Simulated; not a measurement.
InAs: energy against strain

InAs (zinc blende, F-43m, 29.594 Å³/atom at rest, cube axes along x, y and z) under a strain ε along a cube axis (axis z), the other axes held. PBE in a plane-wave DFT program (PAW, default set), 420 eV, 9×9×9 Γ-centred mesh, Fermi-Dirac smearing 0.05 eV; ions are relaxed within the symmetry of each cell.

Here s stands for strain and y for E less E0.

| strain (%) | E less E0 (meV/atom) |
|---|---|
| -3.00 | ? |
| -1.50 | 1.50 |
| -1.00 | 0.67 |
| -0.50 | 0.17 |
| 0.00 | 0.00 |
| 0.50 | 0.16 |
| 1.00 | 0.63 |
| 1.50 | 1.42 |

**Question.** Using a parabola, estimate the missing y at s = -3.00 from the other rows, showing the fit.

**Answer.** Least squares gives y = 0.002 - 0.0236·s + 0.6481·s². Residuals (row less fit): 0.004, -0.004, -0.006, -0.002, 0.008, 0.003, -0.005; standard error 0.006 (degrees of freedom: 4). Twice the quadratic coefficient over the volume, 2 × 0.6481 meV × 10⁴ × 0.1602 / 29.594 Å³, is the elastic constant C11 = 70 ± 0.3 GPa. At the withheld row, y = 0.002 - 0.0236 × (-3.0) + 0.6481 × (-3.0)² = 5.906 meV/atom. The calculation gives 6.03 meV/atom, 0.124 meV/atom above the prediction (2.1 % of the range of y in the table). The row lies outside the fitted rows, so this is an extrapolation. From the scatter of the fitted rows alone, a prediction at this place has a standard error of 0.025 meV/atom, so the miss is 5.0 times that.

One order more, fitted to all 13 runs of the series, follows each within 0.01, so the miss is the next term of a smooth law. This level leaves no gap over 0.05 eV at strain -1.50, -1.00, -0.50, 0.00, 0.50, 1.00, 1.50, where the mesh may be coarse. Rows are the converged runs of the series near zero and its far end; series whose fitted rows scatter by over a few per cent of the range, as at a crossing or softening among them, aren't shown in this form. Most that stay on the fit to the last digits aren't either.
